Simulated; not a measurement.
**Response to strain in PbS**

Take PbS in the rock salt structure (space group Fm-3m, No. 225; a = 6.0089 Å) as the base. Axes: x, y, z lie along the cube axes.

Strains are applied to the cell and any free atomic positions relax.

Level of theory: PBE/PAW, spin-orbit coupling left out.

Candidates:
(a) tensor shear ε_xy = +2.00 %
(b) tensor shear ε_xy = +0.86 %
(c) tensor shear ε_xy = +1.14 %
(d) tensor shear ε_xy = +1.71 %

Base values:

Band gap: 0.49 eV

**Question.** Order them by band gap, lowest first.

**Answer.** (a) tensor shear ε_xy = +2.00 % (0.31 eV), (d) tensor shear ε_xy = +1.71 % (0.34 eV), (c) tensor shear ε_xy = +1.14 % (0.39 eV), (b) tensor shear ε_xy = +0.86 % (0.42 eV)

Spin-orbit coupling, missing from the scalar runs, can matter with Pb. Whether these cells are dynamically stable was not tested.
